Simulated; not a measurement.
# Pressure series in AgRhO2

Base system: AgRhO2 (space group R-3m, No. 166; a model cell, its experimental status unchecked).

```
CELL_PARAMETERS angstrom
      1.55300     0.89662     6.28409
     -1.55300     0.89662     6.28409
      0.00000    -1.79325     6.28409
ATOMIC_POSITIONS crystal
  Ag 0.00000 0.00000 0.00000
  Rh 0.50000 0.50000 0.50000
  O  0.11327 0.11327 0.11327
  O  0.88673 0.88673 0.88673
```

Cell and atoms are relaxed at each pressure.

Levels (PAW): PBE (420 eV, without spin-orbit coupling); PBEsol (420 eV, no SOC).

The base cell above is that of PBE; each level relaxes its own structures.

| case | band gap, PBE | band gap, PBEsol |
|---|---|---|
| pressure −2 GPa | 0.42 eV | ___ |
| pressure −1 GPa | 0.44 eV | ___ |
| pressure 3 GPa | 0.47 eV | 0.44 eV |
| pressure 7 GPa | 0.49 eV | 0.45 eV |
| pressure 15 GPa | 0.52 eV | ___ |
| pressure 30 GPa | 0.58 eV | 0.54 eV |
| pressure 50 GPa | 0.53 eV | 0.46 eV |
| pressure 75 GPa | 0.32 eV | 0.24 eV |
| pressure 100 GPa | 0.11 eV | ___ |

Q: Complete the table.

A: 
- pressure −2 GPa, band gap, PBEsol: 0.41 eV
- pressure −1 GPa, band gap, PBEsol: 0.41 eV
- pressure 15 GPa, band gap, PBEsol: 0.49 eV
- pressure 100 GPa, band gap, PBEsol: zero

The two levels differ by at most about 0.11 eV. They disagree on the order of pressure 50 GPa and pressure 15 GPa.

Load acts through the strain it causes; cell and atoms are relaxed under it. Whether these cells are dynamically stable was not tested. Competing high-pressure phases were not computed. No Hubbard U is applied, and correlation can decide whether such a compound is a metal. All final runs are without spin polarisation. Gaps under 0.05 eV, about the width of the smearing, are given as zero. A zero or small gap of AgRhO2 under pressure 75 GPa and AgRhO2 under pressure 100 GPa can be the functional's error rather than a property of the material.
